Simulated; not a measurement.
Input:

```yaml
crystal:
  lattice:
    - [0.00000, 5.16885, 5.16885]
    - [5.16885, 0.00000, 5.16885]
    - [5.16885, 5.16885, 0.00000]
  atoms:
    - { symbol: Ta, position: [0.89747, 0.89747, 0.30758] }
    - { symbol: Ta, position: [0.89747, 0.30758, 0.89747] }
    - { symbol: Ta, position: [0.89747, 0.89747, 0.89747] }
    - { symbol: Ta, position: [0.30758, 0.89747, 0.89747] }
    - { symbol: Ga, position: [0.50000, 0.50000, 0.50000] }
    - { symbol: Se, position: [0.13668, 0.13668, 0.58997] }
    - { symbol: Se, position: [0.13668, 0.58997, 0.13668] }
    - { symbol: Se, position: [0.13668, 0.13668, 0.13668] }
    - { symbol: Se, position: [0.58997, 0.13668, 0.13668] }
    - { symbol: Se, position: [0.63590, 0.63590, 0.09230] }
    - { symbol: Se, position: [0.63590, 0.09230, 0.63590] }
    - { symbol: Se, position: [0.63590, 0.63590, 0.63590] }
    - { symbol: Se, position: [0.09230, 0.63590, 0.63590] }
```

The numbers are results of PBEsol, rigid bands (plane waves, PAW, scalar-relativistic), not measurements. Cell: cell and atoms relaxed with PBEsol.

Problem. Is this a good metal at this level?

Solution. No. It is a metal here, but a poor one: the bands at the Fermi level are narrow, so there are many states but the carriers are slow. N(E_F) = 7.5 states/eV a cell at 300 K and the Drude plasma energy along the best axis is 1.32 eV, several times under that of a simple or noble metal.

Spin polarization and spin-orbit coupling are left out. The real compound is a Mott insulator, with electrons localized on the Ta4 clusters, which this level misses: with an odd number of electrons a cell, bands without spin polarization can't give a gap.

Formula and space group known from diffraction (Crystallography Open Database), not checked to be the room-temperature form: Ta4GaSe8 (F-43m).
